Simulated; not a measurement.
Neutral vacancies and substitutions in the top plane and in the middle of a thin slab of the 1x1 (10-10) surface of wurtzite ZnO (cut with top plane O + Zn), one in a 2x2 cell. Formation energies count from the elements' reference phases (gases for N, O, F, Cl, S8 for S). A negative difference means that the defect prefers the surface.

Host crystal: wurtzite ZnO, with a band gap (PBE, scalar-relativistic without spin-orbit coupling).

Level of theory: PBE (plane waves to 420 eV, PAW).

```
defect     at the surface (eV)  in the middle (eV)  surface − middle (eV)
---------  -------------------  ------------------  ---------------------
Al on Zn                 -2.05               -3.03                   0.98
As on Zn                   [?]                2.66                    [?]
C on O                    7.22                7.43                  -0.21
Cl on O                   1.05                2.12                  -1.07
F on O                   -0.56               -0.09                  -0.47
Ga on Zn                  0.04               -0.46                   0.50
Ge on Zn                 -0.35                1.15                  -1.50
Hf on Zn                 -2.01               -2.89                   0.88
In on Zn                  0.61                0.68                  -0.07
Mg on Zn                 -2.09               -2.42                   0.33
N on O                    4.42                4.46                  -0.04
P on Zn                    [?]                1.46                    [?]
S on O                    1.03                1.97                  -0.94
Si on Zn                   [?]               -1.67                    [?]
Sn on Zn                   [?]                1.30                    [?]
Ti on Zn                 -1.91               -2.50                   0.59
Y on Zn                  -3.39               -3.57                   0.18
Zr on Zn                 -2.00               -2.76                   0.76
O vacancy                 2.89                3.62                  -0.73
```

Q: Complete the blanks.

A: 
- As on Zn, at the surface (eV): 0.70
- As on Zn, surface − middle (eV): -1.96
- P on Zn, at the surface (eV): -0.08
- P on Zn, surface − middle (eV): -1.53
- Si on Zn, at the surface (eV): -0.94
- Si on Zn, surface − middle (eV): 0.73
- Sn on Zn, at the surface (eV): -0.52
- Sn on Zn, surface − middle (eV): -1.82
